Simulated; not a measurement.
KNbO3: response to strain

Take KNbO3 in the cubic perovskite structure (space group Pm-3m, No. 221; a = 3.986 Å) as the base. Axes: x, y, z lie along the cube axes.

Strains are applied to the cell and any free atomic positions relax.

Levels (PAW): PBEsol (420 eV, no spin-orbit coupling); r2SCAN (500 eV, spin-orbit coupling left out); HSE06 (420 eV, no spin-orbit coupling).

Band gaps by level, all at the geometries relaxed with PBEsol:

```tsv
case	PBEsol	r2SCAN	HSE06
base	1.53 eV	1.97 eV	2.85 eV
uniaxial strain ε_xx = −1.06 %	1.53 eV	1.97 eV	2.86 eV
uniaxial strain ε_yy = −5.80 %	1.55 eV	2.00 eV	2.90 eV
uniaxial strain ε_zz = −0.75 %	1.53 eV	1.97 eV	2.85 eV
```

Single points use the geometry relaxed with PBEsol. The hybrid gap comes from the SCF mesh plus the semilocal run's edge points and a few special points and is an upper bound. Whether these cells are dynamically stable was not tested. Many cubic perovskites are stable only at high temperature; tilts and polar distortions were not tested. This is not the structure that KNbO3 has at room temperature and ambient pressure.
